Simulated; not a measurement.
## GaS: Ga → B

The reference is GaS in the beta-GaS type structure (space group P6_3/mmc, No. 194; a = 3.591 Å, c = 15.450 Å; layered, stacked along the Cartesian z axis).

One thing is altered: full substitution Ga → B, then cell and atoms are relaxed.

All numbers come from plane-wave PAW DFT at the PBE-D3(BJ) level (unnamed code 420 eV), no SOC, earlier PAW set. k-mesh 12×12×3 (Γ-centred); smearing 0.05 eV (Fermi–Dirac), for the changed cell.

The volume per atom falls by 8.131 Å³, from 21.57 Å³ to 13.43 Å³ and the density falls by 1.27 g/cm³ to 2.65 g/cm³. The lattice parameter a falls by 0.568 Å, from 3.591 Å to 3.023 Å and the c/a ratio grows by 0.1887 (4.303 → 4.491). The space group remains P6_3/mmc (No. 194) and the shortest interatomic distance drops by 0.624 Å to 1.717 Å. The band gap goes up by 0.04 eV to 1.60 eV and the gap character becomes indirect, Γ → K (base: indirect, Γ → M). The smallest direct gap increases by 1.25 eV (1.65 eV → 2.90 eV) and the width of the top valence band increases by 0.74 eV, from 2.00 eV to 2.74 eV. The electron mass amounts to 0.61 mₑ along c, 0.43 mₑ across (at K) and the hole mass goes from 0.15 mₑ along c, 2.6 mₑ across (at Γ) to 0.25 mₑ along c, 2.6 mₑ across (at Γ). The valence-band top at Γ (three highest levels, from the VBM) stays 0.00, -1.42, -1.42 eV.

Final structure:

```xyz
8
Lattice="3.0232 0.0000 0.0000 -1.5116 2.6182 0.0000 0.0000 0.0000 13.5782" Properties=species:S:1:pos:R:3 pbc="T T T"
B      0.0000     1.7454     2.5361
B      1.5116     0.8727     9.3252
B      1.5116     0.8727    11.0422
B      0.0000     1.7454     4.2531
S      0.0000     1.7454     8.4776
S      1.5116     0.8727     1.6884
S      1.5116     0.8727     5.1007
S      0.0000     1.7454    11.8898
```

Masses are band curvatures over ±0.01 Å⁻¹ around the edge. No phonon test of stability was made. As relaxed here, BS is a hypothetical phase, not in the database extracts checked.
